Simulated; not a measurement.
Au-slab (1×1) on TiB2(0001), Ti-ended-slab (1×1), started at parallel, shifted by (2/3,1/3) (facing atoms over hollows or bridges; layers strained to one cell); the local minimum reached from a spacing of 2.2 Å, and another start can end elsewhere

Method: PBE+D3(BJ) (plane waves to 420 eV, PAW). Scalar-relativistic, without spin–orbit coupling; the runs are not spin-polarised. Its k-point mesh 18×18×1, Fermi–Dirac width 0.05 eV. A dipole correction is on.

The gap between facing atomic planes comes out as 2.15 Å. The step of the vacuum level across the stack (top less bottom) is +0.40 eV and the in-plane strain of Au-slab against the same thin slab relaxed alone comes out as +6.0 %. The interaction energy of the frozen layers is -327.8 meV/Å². The interaction energy without the D3 term at this geometry is -234.7 meV/Å² and the work functions of the lower and upper faces is 4.70 and 5.10 eV.

```
Au4Ti3B4
1.0
    2.98820     0.00000     0.00000
   -1.49410     2.58786     0.00000
    0.00000     0.00000    33.77100
Ti B Au
3 4 4
Direct
  0.00000   0.00000   0.27076
  0.00000   0.00000   0.36412
  0.00000   0.00000   0.45727
  0.33333   0.66667   0.31644
  0.66667   0.33333   0.31630
  0.33333   0.66667   0.41187
  0.66667   0.33333   0.41139
  0.66667   0.33333   0.52092
  0.00000   0.00000   0.59058
  0.33333   0.66667   0.65815
  0.66667   0.33333   0.72655
```
